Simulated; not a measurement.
Starting geometry of a relaxation of a model of amorphous Si₂₀P₂O₄₅, as a machine-learned potential (CHGNet) left it. It is a model cell: composition and starting density were chosen by hand, and all elements were melted together.

```
CELL_PARAMETERS angstrom
      9.79382     0.00000     0.00000
      0.00000     9.79382     0.00000
      0.00000     0.00000     9.79382
ATOMIC_POSITIONS crystal
  Si 0.54954 0.81376 0.21016
  Si 0.65964 0.63104 0.45599
  Si 0.02649 0.06130 0.06167
  Si 0.16108 0.87249 0.88084
  Si 0.77868 0.53370 0.94062
  Si 0.28695 0.71245 0.29936
  Si 0.57423 0.11814 0.25340
  Si 0.67701 0.86850 0.68093
  Si 0.51971 0.39996 0.92304
  Si 0.92683 0.43483 0.42984
  Si 0.39081 0.50163 0.48077
  Si 0.57365 0.16161 0.57717
  Si 0.01280 0.20591 0.65455
  Si 0.76023 0.30528 0.77081
  Si 0.34908 0.43472 0.18790
  Si 0.94458 0.77015 0.06917
  Si 0.97887 0.89359 0.63276
  Si 0.00915 0.71209 0.36380
  Si 0.83106 0.29554 0.15597
  Si 0.31600 0.29646 0.69778
  P  0.26207 0.16689 0.24354
  P  0.45134 0.77413 0.90147
  O  0.83913 0.68601 0.96928
  O  0.39578 0.83202 0.26735
  O  0.67032 0.76193 0.55585
  O  0.31768 0.64703 0.44839
  O  0.10023 0.02479 0.91641
  O  0.38471 0.35799 0.83682
  O  0.16072 0.06952 0.16536
  O  0.93909 0.20044 0.07165
  O  0.81062 0.43821 0.07351
  O  0.54442 0.53681 0.52919
  O  0.89197 0.20315 0.77233
  O  0.68645 0.21535 0.17894
  O  0.92036 0.93500 0.09212
  O  0.83046 0.45695 0.80012
  O  0.28763 0.59006 0.18273
  O  0.30131 0.42379 0.59269
  O  0.83826 0.87786 0.72535
  O  0.91922 0.70606 0.22220
  O  0.68044 0.28198 0.62498
  O  0.62486 0.96026 0.22823
  O  0.62231 0.69075 0.30038
  O  0.38767 0.64295 0.86660
  O  0.90060 0.33518 0.30063
  O  0.33073 0.88720 0.89894
  O  0.42176 0.18215 0.63947
  O  0.62915 0.01631 0.63029
  O  0.41093 0.41407 0.34038
  O  0.63869 0.28142 0.88651
  O  0.46940 0.40448 0.08089
  O  0.16339 0.23545 0.71948
  O  0.04390 0.55291 0.40507
  O  0.56876 0.82857 0.80488
  O  0.24378 0.16324 0.39216
  O  0.52805 0.78440 0.04439
  O  0.79265 0.53284 0.45284
  O  0.00616 0.05222 0.58742
  O  0.10814 0.83745 0.72572
  O  0.14422 0.79157 0.30923
  O  0.41447 0.13010 0.19198
  O  0.97331 0.33240 0.55153
  O  0.23372 0.31166 0.17071
  O  0.61402 0.53932 0.91269
  O  0.09555 0.76288 0.99182
  O  0.95692 0.80029 0.49507
  O  0.57131 0.15749 0.41257
```

Calculation: PBE, scalar-relativistic without spin-orbit coupling (plane waves to 420 eV, PAW). Sampling: the zone centre alone; Fermi-Dirac width 0.02 eV; no spin polarisation. The cell is held.

Bonds are counted up to Si-Si 2.60 Å, Si-P 2.55 Å, Si-O 1.90 Å, P-P 2.50 Å, P-O 2.08 Å, O-O 1.58 Å. Two cations that share two anions don't count as bonded, nor two that share one unless they lie closer than Si-Si 2.38 Å, Si-P 2.33 Å, P-P 2.29 Å.

### Question
What does the relaxation do?

### Answer
The energy falls by 1 meV/atom in 9 steps, and the largest force component goes from 0.30 to 0.028 eV/Å. The run converged. Stress components of up to 0.7 GPa stay. Mean coordination at one set of cut-offs (metal atoms count anions alone where O, N, F or Cl are present): Si 4.00 to 4.00, P 4.00 to 4.00, O 1.96 to 1.96. A later run seeded with moments lost them.

### Question
Which 6 atoms move most, and how (Å, apart from the cell's own change and a common shift)?

### Answer

```csv
atom,dx,dy,dz
O25,-0.03,0.17,-0.19
O54,-0.04,-0.14,-0.15
O24,-0.04,-0.03,-0.16
O48,0.00,0.08,0.14
O63,0.00,-0.05,0.12
O55,0.02,-0.10,0.08
```
